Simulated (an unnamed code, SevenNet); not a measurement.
Lattice constant a of AlB2-type YGa2 at several levels of theory

No measured value is used here.

| level (code) | value (Å) |
|---|---|
| SevenNet-0 | 4.218 |
| SevenNet-l3i5 | 4.212 |
| LDA (unnamed code) | 4.122 |
| PBE (unnamed code) | ? |
| PBEsol (unnamed code) | 4.169 |

Q: Fill in the missing entries.

A: 
- PBE (unnamed code), value (Å): 4.222

The unnamed code's density-functional and Hartree–Fock values are scalar-relativistic unless marked +SOC, with PAW data made under PBE.

Machine-learned potentials (SevenNet-0, SevenNet-l3i5) are trained on DFT data: a solid inside that data is no test of them.
